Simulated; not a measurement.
Starting structure for NH3 on the 1x1 (110) surface of bcc Ta, one in a 2x2 cell, started at the site 'hollow Ta-Ta-Ta'.

```yaml
crystal:
  lattice:
    - [5.74873, 0.00000, 0.00000]
    - [-1.91624, 5.41995, 0.00000]
    - [0.00000, 0.00000, 26.50000]
  atoms:
    - { symbol: Ta, position: [0.25000, 0.25000, 0.37115] }
    - { symbol: Ta, position: [0.25000, 0.75000, 0.37115] }
    - { symbol: Ta, position: [0.75000, 0.25000, 0.37115] }
    - { symbol: Ta, position: [0.75000, 0.75000, 0.37115] }
    - { symbol: Ta, position: [0.00000, 0.00000, 0.45545] }
    - { symbol: Ta, position: [0.00000, 0.50000, 0.45545] }
    - { symbol: Ta, position: [0.50000, 0.00000, 0.45545] }
    - { symbol: Ta, position: [0.50000, 0.50000, 0.45545] }
    - { symbol: Ta, position: [0.25000, 0.25000, 0.54455] }
    - { symbol: Ta, position: [0.25000, 0.75000, 0.54455] }
    - { symbol: Ta, position: [0.75000, 0.25000, 0.54455] }
    - { symbol: Ta, position: [0.75000, 0.75000, 0.54455] }
    - { symbol: Ta, position: [0.00000, 0.00000, 0.62885] }
    - { symbol: Ta, position: [0.00000, 0.50000, 0.62885] }
    - { symbol: Ta, position: [0.50000, 0.00000, 0.62885] }
    - { symbol: Ta, position: [0.50000, 0.50000, 0.62885] }
    - { symbol: N, position: [0.18750, 0.31250, 0.72092] }
    - { symbol: H, position: [0.35101, 0.31250, 0.73526] }
    - { symbol: H, position: [0.15581, 0.46270, 0.73526] }
    - { symbol: H, position: [0.05568, 0.16230, 0.73526] }
```

These are PBE (plane waves to 420 eV, PAW) values and carry that method's errors.

Model: 20-atom slab, 6.8 Å thick at the start under the adsorbate (thin: gaps and levels are the slab's own), 5x5x1 mesh, Fermi-Dirac 0.1 eV, dipole correction, 8 atoms held, the rest relaxed; no symmetry held; no spin, no spin-orbit, no U, no dispersion correction. Held atoms (counted from 1): 1, 2, 3, 4, 5, 6, 7, 8.

Problem. Which atoms move most when this structure relaxes, how far, and what energy is gained?

Solution. the energy falls by 0.62 eV. At the end it is bonded to Ta. In PBE it is, or lies within 0.03 eV of, the lowest of the starts that converged. Moves over a fifth of the largest (Å, atoms counted from 1):

```
atom     Δx    Δy    Δz
----  -----  ----  ----
H19   -1.46  1.04  0.07
H20   -1.48  1.00  0.07
N17   -1.46  1.02  0.11
H18   -1.44  1.01  0.09
```

Path of the relaxation:

```
step  E − E_final (eV)  largest force component (eV/Å)
----  ----------------  ------------------------------
1                0.622                           0.605
3                0.398                           0.293
5                0.225                           0.429
7                0.112                           0.137
9                0.042                           0.072
11               0.007                           0.141
13               0.001                           0.060
15               0.000                           0.008
```
